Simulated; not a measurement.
Start of a relaxation of Co, three planes-slab on fcc Pd, six planes-slab (a run towards one local minimum of the spacing) (layers strained to one cell; started ferromagnetic):

```yaml
crystal:
  lattice:
    - [2.71877, 0.00000, 0.00000]
    - [-1.35939, 2.35452, 0.00000]
    - [0.00000, 0.00000, 35.61200]
  atoms:
    - { symbol: Pd, position: [0.33333, 0.66667, 0.25272] }
    - { symbol: Pd, position: [0.66667, 0.33333, 0.31577] }
    - { symbol: Pd, position: [0.00000, 0.00000, 0.37882] }
    - { symbol: Pd, position: [0.33333, 0.66667, 0.44188] }
    - { symbol: Pd, position: [0.66667, 0.33333, 0.50493] }
    - { symbol: Pd, position: [0.00000, 0.00000, 0.56798] }
    - { symbol: Co, position: [0.00000, 0.00000, 0.63495], spin: 1.7 }
    - { symbol: Co, position: [0.33333, 0.66667, 0.69111], spin: 1.7 }
    - { symbol: Co, position: [0.00000, 0.00000, 0.74727], spin: 1.7 }
```

Level of theory: PBE+D3(BJ) (plane waves to 420 eV, PAW). Spin–orbit coupling is left out; the geometry lies near a switch of the D3 term's coordination numbers. Its k-point mesh 18×18×1, Fermi–Dirac width 0.05 eV. A dipole correction is on.

Held fixed: the whole cell; x and y of atoms 8, 9 are held; free forces relaxed under 0.012 eV/Å.

Question: What does it relax into, and how much energy is released?

Answer: The energy falls by 0.190 eV, and the end has space group P3m1, which the start had and the run cannot lower; the largest move of an atom within the cell is 0.209 Å (Co9).

```yaml
crystal:
  lattice:
    - [2.71877, 0.00000, 0.00000]
    - [-1.35939, 2.35452, 0.00000]
    - [0.00000, 0.00000, 35.61200]
  atoms:
    - { symbol: Pd, position: [0.33333, 0.66667, 0.25045] }
    - { symbol: Pd, position: [0.66667, 0.33333, 0.31500] }
    - { symbol: Pd, position: [0.00000, 0.00000, 0.37881] }
    - { symbol: Pd, position: [0.33333, 0.66667, 0.44259] }
    - { symbol: Pd, position: [0.66667, 0.33333, 0.50659] }
    - { symbol: Pd, position: [0.00000, 0.00000, 0.57121] }
    - { symbol: Co, position: [0.00000, 0.00000, 0.63897], spin: 1.7 }
    - { symbol: Co, position: [0.33333, 0.66667, 0.69041], spin: 1.7 }
    - { symbol: Co, position: [0.00000, 0.00000, 0.74140], spin: 1.7 }
```
